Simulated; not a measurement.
## Several settings converged on a (001) slab of Cd (cut from a parent of space group no. 194; 4 atoms in the cell)

```
CELL_PARAMETERS angstrom
      2.97106     0.00000     0.00000
     -1.48553     2.57301     0.00000
      0.00000     0.00000    22.40472
ATOMIC_POSITIONS crystal
  Cd 0.66667 0.33333 0.43748
  Cd 0.33333 0.66667 0.31243
  Cd 0.66667 0.33333 0.68757
  Cd 0.33333 0.66667 0.56252
```

Base method: PBE (plane waves, PAW).

Base settings: basis.ecutwfc = 30.9 Ry; kpoints.mp_grid.grid = 12 12 1; hamiltonian.xc = pbe; hamiltonian.pseudopotentials = {kind: paw} (the program's default PAW files); scf.occupations.method = gaussian; scf.occupations.width = 0.0073 Ry.

The count of work is k-points × plane waves × bands × iterations; it is no time. 

**The vacuum**

The mesh stays at the base's, so the ladder's end is converged at best in this setting alone.

Only quantities that move along the ladder and can be compared are tabulated.

| vacuum between outermost atoms (Å) | free energy less the last step's (meV/atom) | largest difference of a force vector from the last step's (eV/Å) | count of work / last |
|---|---|---|---|
| 3.0 | -43.63 | 0.044 | 0.26 |
| 4.0 | -36.35 | 0.116 | 0.32 |
| 5.0 | -15.48 | 0.053 | 0.35 |
| 6.0 | -7.19 | 0.026 | 0.38 |
| 7.0 | -3.03 | 0.012 | 0.40 |
| 8.0 | -1.16 | 0.005 | 0.43 |
| 10.0 | -0.14 | 0.001 | 0.48 |
| 12.0 | -0.01 | 0.000 | 0.61 |
| 14.0 | 0.00 | 0.000 | 0.67 |
| 17.0 | 0.00 | 0.000 | 0.76 |
| 20.0 | 0.00 | 0.000 | 0.85 |
| 25.0 | 0.00 | 0.000 | 0.87 |
| 30.0 | 0.00 | 0.000 | 1.0 |

Smallest vacuum between outermost atoms (Å) that holds the forces within 0.01 eV/Å of the last step, with all finer ones: 8.0, at 0.43 of the last step's count of work; the step before is off by 0.012 eV/Å.

Smallest vacuum between outermost atoms (Å) that holds the free energy within 5 meV/atom of the last step, with all finer ones: 7.0, at 0.40 of the last step's count of work; the step before is off by 7.2 meV/atom.

**The plane-wave cutoff**

The mesh stays at the base's, so the ladder's end is converged at best in this setting alone.

Only quantities that move along the ladder and can be compared are tabulated.

| basis.ecutwfc | free energy less the last step's (meV/atom) | largest difference of a force vector from the last step's (eV/Å) | count of work / last |
|---|---|---|---|
| 15.4 Ry | 8921.28 | 0.070 | 0.13 |
| 18.4 Ry | 1543.53 | 0.055 | 0.16 |
| 21.7 Ry | 162.96 | 0.006 | 0.20 |
| 26.1 Ry | 5.11 | 0.000 | 0.28 |
| 30.9 Ry | 2.11 | 0.000 | 0.35 |
| 37.1 Ry | 0.31 | 0.000 | 0.48 |
| 46.3 Ry | 0.09 | 0.000 | 0.65 |
| 61.7 Ry | 0.00 | 0.000 | 1.0 |

Coarsest basis.ecutwfc that holds the free energy within 0.5 meV/atom of the last step, with all finer ones: 37.1 Ry; the step before is off by 2.1 meV/atom.

Coarsest basis.ecutwfc that holds the forces within 0.02 eV/Å of the last step, with all finer ones: 21.7 Ry, at 0.20 of the last step's count of work; the step before is off by 0.055 eV/Å.

**The depth of the slab**

On the (001) slab of Cd (cut from a parent of space group no. 194; 2 atoms in the cell), and deeper slabs.

Surface energy = (E_slab − N e_bulk)/2A, with e_bulk from the bulk crystal on its finest mesh (455 k-points); errors per atom of slab and bulk, whose meshes differ, grow with N. The bulk cell stands at 3.4 GPa at this level, so the slab is strained in the plane.

The mesh stays at the base's, so the ladder's end is converged at best in this setting alone.

Only quantities that move along the ladder and can be compared are tabulated.

```tsv
atoms	unrelaxed surface energy (J/m²)	count of work / last
2	0.206	0.074
4	0.157	0.26
6	0.169	0.43
8	0.157	0.69
10	0.169	1.0
```

Smallest size that holds the unrelaxed surface energy within 0.02 J/m²: not settled: the last two steps still differ by 0.012 J/m², over half the tolerance, so the ladder does not show it.

On the base run: the starting cell has typed, rounded lattice constants, without a prior relaxation at this level. The slab is cut from that crystal, and its faces are unrelaxed. Its lattice was rescaled by up to half a per cent.

Keys are those of the program.
